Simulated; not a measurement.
Start from Ni₂Si (space group P6_3/mmc, No. 194; a = 3.869 Å, c = 4.917 Å; non-magnetic).

The values are results of an electronic-structure code, PBEsol, PAW, cutoff 420 eV, spin-orbit coupling left out, not measurements.

Before the change:

- Pressure = 0.0 GPa
- Band gap = zero

Perturbation: every lattice vector is stretched by 5.86 %, atoms relaxed at fixed cell.

What does the calculation give for the pressure after the change?

The pressure (mean of the normal stresses, compression positive) goes from zero to -26.2 GPa.

What happens to the energy relative to the base?

The energy grows by 190 meV/atom.

Estimate the effect on the band gap.

The band gap remains zero.

The cells carry an imposed strain or load. No phonon test of stability was made. Seeded moments were not kept for the base. All final runs are without spin polarisation.
